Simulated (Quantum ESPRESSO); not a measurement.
Worked example: self-consistent single point of C (Fd-3m, 2 atoms in the cell) in Quantum ESPRESSO

Computed with PBE, PseudoDojo standard norm-conserving (PBE) pseudopotentials (plane waves; Quantum ESPRESSO 7.5).

The input file:

```fortran
&CONTROL
  calculation = 'scf'
  prefix = 'C'
  outdir = './tmp/'
  pseudo_dir = './'
  tprnfor = .true.
  tstress = .true.
/
&SYSTEM
  ibrav = 0
  nat = 2
  ntyp = 1
  ecutwfc = 85
  occupations = 'smearing'
  smearing = 'fermi-dirac'
  degauss = 0.0036749
/
&ELECTRONS
  conv_thr = 1e-10
  mixing_beta = 0.5
/
ATOMIC_SPECIES
C     12.0110  C.upf
CELL_PARAMETERS {bohr}
   0.00000000     3.31731972     3.31731972
   3.31731972     0.00000000     3.31731972
   3.31731972     3.31731972     0.00000000
ATOMIC_POSITIONS {crystal}
C     0.50000000    0.50000000    0.50000000
C     0.75000000    0.75000000    0.75000000
K_POINTS {automatic}
13 13 13  0 0 0
```

Log, with long lists cut:

```
     Message from routine setup:
     using ibrav=0 with symmetry is DISCOURAGED, use correct ibrav instead
     G-vector sticks info
     --------------------
     sticks:   dense  smooth     PW     G-vecs:    dense   smooth      PW
     Sum         511     511    163                 7799     7799    1411

     bravais-lattice index     =            0
     lattice parameter (alat)  =       4.6914  a.u.
     unit-cell volume          =      73.0116 (a.u.)^3
     number of atoms/cell      =            2
     number of atomic types    =            1
     number of electrons       =         8.00
     number of Kohn-Sham states=            8
     kinetic-energy cutoff     =      85.0000  Ry
     charge density cutoff     =     340.0000  Ry
     scf convergence threshold =      1.0E-10
     mixing beta               =       0.5000
     number of iterations used =            8  plain     mixing
     Exchange-correlation= PBE
                           (   1   4   3   4   0   0   0)

     crystal axes: (cart. coord. in units of alat)
               a(1) = (   0.000000   0.707107   0.707107 )
               a(2) = (   0.707107   0.000000   0.707107 )
               a(3) = (   0.707107   0.707107   0.000000 )

     reciprocal axes: (cart. coord. in units 2 pi/alat)
               b(1) = ( -0.707107  0.707107  0.707107 )
               b(2) = (  0.707107 -0.707107  0.707107 )
               b(3) = (  0.707107  0.707107 -0.707107 )

     ./C.upf
     Pseudo is Norm-conserving + core correction, Zval =  4.0
     Using radial grid of 1248 points,  4 beta functions with:

     atomic species   valence    mass     pseudopotential
     C                 4.00    12.01100     C ( 1.00)

     48 Sym. Ops., with inversion, found (24 have fractional translation)

   Cartesian axes

     site n.     atom                  positions (alat units)
         1        C      tau(   1) = (   0.7071068   0.7071068   0.7071068  )
         2        C      tau(   2) = (   1.0606602   1.0606602   1.0606602  )

     number of k points=    84  Fermi-Dirac smearing, width (Ry)=  0.0037
                       cart. coord. in units 2pi/alat
        k(    1) = (   0.0000000   0.0000000   0.0000000), wk =   0.0009103
        k(    2) = (   0.0543928   0.0543928  -0.0543928), wk =   0.0072827
        k(    3) = (   0.1087857   0.1087857  -0.1087857), wk =   0.0072827
   [... 81 lines left out ...]

     Dense  grid:     7799 G-vectors     FFT dimensions: (  32,  32,  32)

     Initial potential from superposition of free atoms

     starting charge       7.9999, renormalised to       8.0000

     Self-consistent Calculation

     iteration #  1     ecut=    85.00 Ry     beta= 0.50
     Davidson diagonalization with overlap
     ethr =  1.00E-02,  avg # of iterations =  3.3

     total energy              =     -24.07395946 Ry
     estimated scf accuracy    <       0.12502562 Ry

     iteration #  2     ecut=    85.00 Ry     beta= 0.50
     Davidson diagonalization with overlap
     ethr =  1.56E-03,  avg # of iterations =  1.2

     total energy              =     -24.07013882 Ry
     estimated scf accuracy    <       0.01959854 Ry

     iteration #  3     ecut=    85.00 Ry     beta= 0.50
     Davidson diagonalization with overlap
     ethr =  2.45E-04,  avg # of iterations =  2.2

     total energy              =     -24.07210810 Ry
     estimated scf accuracy    <       0.00019208 Ry

   [... 5 blocks of this kind left out ...]

     iteration #  9     ecut=    85.00 Ry     beta= 0.50
     Davidson diagonalization with overlap
     ethr =  1.49E-10,  avg # of iterations =  1.0

     total energy              =     -24.07214550 Ry
     estimated scf accuracy    <          2.4E-09 Ry

     iteration # 10     ecut=    85.00 Ry     beta= 0.50
     Davidson diagonalization with overlap
     ethr =  2.97E-11,  avg # of iterations =  2.0

     End of self-consistent calculation

          k = 0.0000 0.0000 0.0000 (   941 PWs)   bands (ev):

    -7.9057  14.2322  14.2322  14.2322  19.9901  19.9901  19.9901  28.6625

          k = 0.0544 0.0544-0.0544 (   944 PWs)   bands (ev):

    -7.7366  13.1249  13.9377  13.9377  20.3750  20.3750  20.6693  28.7713

   [... 82 blocks of this kind left out ...]

     the Fermi energy is    16.9369 ev

!    total energy              =     -24.07214550 Ry
     estimated scf accuracy    <          5.8E-11 Ry
     smearing contrib. (-TS)   =      -0.00000000 Ry
     internal energy E=F+TS    =     -24.07214550 Ry

     The total energy is F=E-TS. E is the sum of the following terms:
     one-electron contribution =       8.78817757 Ry
     hartree contribution      =       1.88396870 Ry
     xc contribution           =      -8.76284410 Ry
     ewald contribution        =     -25.98144767 Ry

     convergence has been achieved in  10 iterations

     Forces acting on atoms (cartesian axes, Ry/au):

     atom    1 type  1   force =    -0.00000000    0.00000000    0.00000000
     atom    2 type  1   force =     0.00000000   -0.00000000   -0.00000000

     Total force =     0.000000     Total SCF correction =     0.000000

          total   stress  (Ry/bohr**3)                   (kbar)     P=      247.82
   0.00168467   0.00000000   0.00000000          247.82        0.00        0.00
  -0.00000000   0.00168467   0.00000000           -0.00      247.82        0.00
   0.00000000   0.00000000   0.00168467            0.00        0.00      247.82

   JOB DONE.
```

The run converged in 10 iterations.

The starting cell comes from a database of computed structures (which also holds hypothetical and non-ambient phases and stackings), without a prior relaxation at this level. Its lattice was rescaled by a random factor within 2.5 % of one. With a pressure of about 25 GPa the cell is away from its equilibrium volume at this level.
